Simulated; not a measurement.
System: rock-salt ZnO (high-pressure phase). Method: r²SCAN-D4 (plane waves, PAW).

Settings: plane-wave cutoff 560 eV, 14×14×14 k mesh, Fermi–Dirac smearing 0.01 eV, scalar-relativistic PAW data made under PBE.

Equation-of-state points:

```tsv
V (Å³/atom)	E − E_lowest (meV/atom)
9.050	23.86
9.242	10.21
9.435	2.46
9.628	0.00
9.820	2.28
10.013	8.83
10.205	19.20
```

Q: Estimate the bulk modulus and its pressure derivative from these points.

A: V0 = 9.628 Å³/atom, B0 = 197 GPa, B′ = 4.4 (fit to the energies at full precision).

Note: the relaxation could not lower the start's symmetry, so the cell can be a saddle point above a distorted one.

The computed numbers hold no vibrational or temperature effects.

The program is a code for electronic structure.
